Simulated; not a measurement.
**A computed series for TaAs: alloy series**

Start from TaAs (space group I4_1md, No. 109).

```
CELL_PARAMETERS angstrom
     -1.72075     1.72075     5.85681
      1.72075    -1.72075     5.85681
      1.72075     1.72075    -5.85681
ATOMIC_POSITIONS crystal
  Ta 0.99928 0.99928 0.00000
  Ta 0.74928 0.24928 0.50000
  As 0.41672 0.41672 0.00000
  As 0.16672 0.66672 0.50000
```

The other end (x = 1) is TaN (space group I4_1md, No. 109; a hypothetical phase, not in the database extracts checked): 10.78 Å³/atom, gap 0.79 eV; this end may not be an ambient phase.

N replaces a fraction x of As; each row is one arrangement (x, atoms in the cell, starting space group or random), fully relaxed.

All numbers come from DFT with r2SCAN, PAW potentials and a 500 eV plane-wave cutoff, no spin-orbit coupling, earlier PAW set.

Notes on the quantities. mixing energy: to 0.01 eV only: unlike meshes or grids; against an end that may be hypothetical.

```tsv
variant	mixing energy	volume per atom	band gap
base	–	17.34 Å³	zero
x(N) = 0.5, 8 atoms, Pmm2	+0.34 eV/atom	14.06 Å³	zero
x(N) = 0.667, 12 atoms, P1	+0.43 eV/atom	13.32 Å³	0.23 eV
x(N) = 0.667, 12 atoms, Fdd2	+0.47 eV/atom	13.20 Å³	0.09 eV
```

These are small ordered cells, not random alloys; other orderings at the same x differ. Spin-orbit coupling, missing from the scalar runs, can matter with Ta. Whether these cells are dynamically stable was not tested. The final runs are not spin-polarised. TaAs is a known semimetal, so its zero gap is real; a zero or small gap of Ta2AsN and Ta3AsN2 can be the functional's error rather than a property of the material.
